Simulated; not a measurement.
Unnamed-code run on SnSe (rock-salt phase, not the layered one stable at ambient conditions; one atom moved off its site lowers the symmetry to I4mm; 2 atoms in the cell): self-consistent single point.

Method of the run: LDA (PW92), default PAW files made with PBE (plane waves; the unnamed code).

The change in words: lattice scaled by 0.98; basis.ecutwfc: 420 eV → 170 eV. Reference geometry:
```
SnSe
1.0
    0.00000     3.00140     3.00140
    3.00140     0.00000     3.00140
    3.00140     3.00140     0.00000
Sn Se
1 1
Direct
  0.00833   0.00833   0.99167
  0.50000   0.50000   0.50000
```

Reference input (self-consistent single point, DFT, LDA (PW92), plane waves, default PAW files made with PBE): basis.ecutwfc = 420 eV; kpoints.mp_grid.grid = 7 7 7; hamiltonian.xc = lda; hamiltonian.pseudopotentials = {kind: paw} (the program's default PAW files); scf.occupations.method = fermi_dirac; scf.occupations.width = 0.136 eV. This run's input differs from it in these lines:

Unnamed-code input:
```diff
@@ -3,10 +3,10 @@
   lattice:
-    - [0.00000000, 3.00140400, 3.00140400]
-    - [3.00140400, 0.00000000, 3.00140400]
-    - [3.00140400, 3.00140400, 0.00000000]
+    - [0.00000000, 2.94137600, 2.94137600]
+    - [2.94137600, 0.00000000, 2.94137600]
+    - [2.94137600, 2.94137600, 0.00000000]
   atoms:
-    - { symbol: Sn, position_ang: [-0.00000000, -0.00000000, 0.04999739] }
-    - { symbol: Se, position_ang: [3.00140400, 3.00140400, 3.00140400] }
+    - { symbol: Sn, position_ang: [0.00000000, 0.00000000, 0.04899744] }
+    - { symbol: Se, position_ang: [2.94137600, 2.94137600, 2.94137600] }
 basis:
-  ecutwfc: 420.0
+  ecutwfc: 170.0
 kpoints:
```

Output (repeated stretches shortened):

```
SCF iter   1: F=—  HF=-11242.262386 eV  |F-HF|=—  |Δ(HF+E_count)|=         —  Δρ=1.01e-1  dr2=2.66e0  ethr=1.77e-3  ⟨swp⟩=4.6  Hψ=3034  notcnv=0
all-band conjugate gradients solve this SCF's bands
preconditioner: auto → none
SCF iter   2: F=—  HF=-11238.658580 eV  |F-HF|=—  |Δ(HF+E_count)|=    3.60e0  Δρ=2.89e-2  dr2=1.58e-1  ethr=1.77e-3  ⟨swp⟩=3.0  Hψ=1969  notcnv=0
   [... lines left out ...]
SCF iter   5: F=—  HF=-11238.283267 eV  |F-HF|=—  |Δ(HF+E_count)|=   4.98e-4  Δρ=4.30e-4  dr2=1.11e-4  ethr=6.02e-6  ⟨swp⟩=2.0  Hψ=951  notcnv=0
SCF iter   6: F=—  HF=-11238.283226 eV  |F-HF|=—  |Δ(HF+E_count)|=   4.03e-5  Δρ=7.46e-5  dr2=2.70e-6  ethr=3.70e-7  ⟨swp⟩=2.0  Hψ=950  notcnv=0
SCF iter   7: F=—  HF=-11238.283224 eV  |F-HF|=—  |Δ(HF+E_count)|=   2.09e-6  Δρ=1.35e-5  dr2=1.32e-7  ethr=9.02e-9  ⟨swp⟩=2.9  Hψ=1340  notcnv=0
SCF iter   8: F=-11238.283224 eV  HF=-11238.283224 eV  |F-HF|=1.09e-10  |Δ(HF+E_count)|=   4.63e-8  Δρ=1.81e-6  dr2=8.47e-10  ethr=3.33e-10  ⟨swp⟩=3.8  Hψ=2200  notcnv=0
SCF 1 converged in 8 iterations: F = -11238.283224 eV  dr2 = 8.47e-10
Free energy (F): -11238.283224 eV
Internal energy: -11238.276204 eV  (E = F + TS)
E sigma→0 (E₀):  -11238.279714 eV
Entropy (-TS):   -0.007021 eV (-3.510 meV/atom)
Fermi energy:    9.895849 eV
--- Forces (eV/Å), atoms counted from 1 ---
  atom   1  Sn     0.00000000    -0.00000000    -0.09298000
  atom   2  Se    -0.00000000     0.00000000     0.09296678
--- Stress (GPa, compression-positive) ---
       -3.245738       0.000000       0.000000
        0.000000      -3.245738       0.000000
        0.000000       0.000000      -3.740903
  P = ⅓ Tr σ = -3.4108 GPa (-34.108 kbar)
  The stress holds the Pulay correction. Without it, at fixed plane waves, as pw.x and ABINIT print it: P = -351.2712 GPa
```

The run converged in 8 iterations. Against the reference run the free energy goes up by 12.7 eV/atom, the pressure goes from -2.93 to -3.41 GPa, the largest force goes from 0.009 to 0.093 eV/Å and the gap on the mesh goes from 0.724 to 0.942 eV.

The starting cell comes from a database of computed structures (which also holds hypothetical and non-ambient phases and stackings), without a prior relaxation at this level. Its lattice was rescaled by up to half a per cent. One atom was moved a little off its site on purpose. For this run, on top of that: lattice scaled by 0.98. The unnamed code's pressure includes its estimate of the finite-basis (Pulay) stress. Without the estimate this run gives -351.27 GPa. A cutoff of 170 eV is far too low for these files. The jump in energy and the fall in pressure are errors of the small basis, not effects of the compression, which by itself should raise the pressure. The changes in force and gap mix both causes and can't be read as a response to strain. Both gaps are also too wide as band gaps of the crystal: the 7 × 7 × 7 mesh, centred on Γ, leaves out the L point, at or near which rock-salt SnSe has its band edges.
